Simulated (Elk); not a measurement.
## Short convergence ladders for zinc-blende AlN with one atom displaced (R3m, 2 atoms in the cell)

```yaml
crystal:
  lattice:
    - [0.00000, 2.20095, 2.20095]
    - [2.20095, 0.00000, 2.20095]
    - [2.20095, 2.20095, 0.00000]
  atoms:
    - { symbol: Al, position: [0.00656, 0.00656, 0.00656] }
    - { symbol: N, position: [0.25000, 0.25000, 0.25000] }
```

Base method: PBEsol, all-electron FP-LAPW, Elk's shipped species files, APW+lo basis with extra local orbitals in Elk 10.2.4.

Base settings: xctype = 22; rgkmax = 8; swidth = 0.00183747 Ha; ngridk = 4 4 4; gmaxvr = 16 1/bohr; nxlo = 2; lorbcnd = true; rmtscf = 0.82; lmaxi = 3; maxscl = 100.

**The density cutoff**

The second cell is the first with its lattice scaled by 0.98.

The mesh stays at the base's, so the ladder's end is converged at best in this setting alone.

Only quantities that move along the ladder and can be compared are tabulated; the gap is left out on so coarse a mesh.

```tsv
gmaxvr	free energy less the last step's (meV/atom)	energy of the compressed cell less the first (meV/atom)
9.8 1/bohr	-2.90	15.66
10.9 1/bohr	-0.04	14.93
11.9 1/bohr	-0.04	14.75
13.8 1/bohr	0.14	14.20
15.4 1/bohr	-0.01	14.22
16 1/bohr	-0.01	14.22
16.9 1/bohr	-0.02	14.22
19.5 1/bohr	0.00	14.21
```

Coarsest gmaxvr that holds the energy of the compressed cell less the first within 1 meV/atom of the last step, with all finer ones: 10.9 1/bohr; the step before is off by 1.4 meV/atom.

Coarsest gmaxvr that holds the free energy within 1 meV/atom of the last step, with all finer ones: 10.9 1/bohr; the step before is off by 2.9 meV/atom.

Elk raises gmaxvr to at least twice the largest |G+k| of the basis, so a smaller value in the input has no effect of its own.

**The setting lmaxapw**

The mesh stays at the base's, so the ladder's end is converged at best in this setting alone.

Only quantities that move along the ladder and can be compared are tabulated; the gap is left out on so coarse a mesh.

| lmaxapw | free energy less the last step's (meV/atom) |
|---|---|
| 6 | -5.69 |
| 7 | -2.08 |
| 9 | -0.22 |
| 10 | -0.06 |
| 12 | 0.00 |
| 14 | 0.00 |

Coarsest lmaxapw that holds the free energy within 0.5 meV/atom of the last step, with all finer ones: 9; the step before is off by 2.1 meV/atom.

On the base run: the starting cell has typed, rounded lattice constants, without a prior relaxation at this level. Its lattice was rescaled by up to half a per cent. One atom was moved a little off its site on purpose. Values depend on the basis (sphere radii, cutoffs, local orbitals), which need not be converged.

Left out of this page: runs of the series outside the window shown, repeating another row's setting, or not comparable.
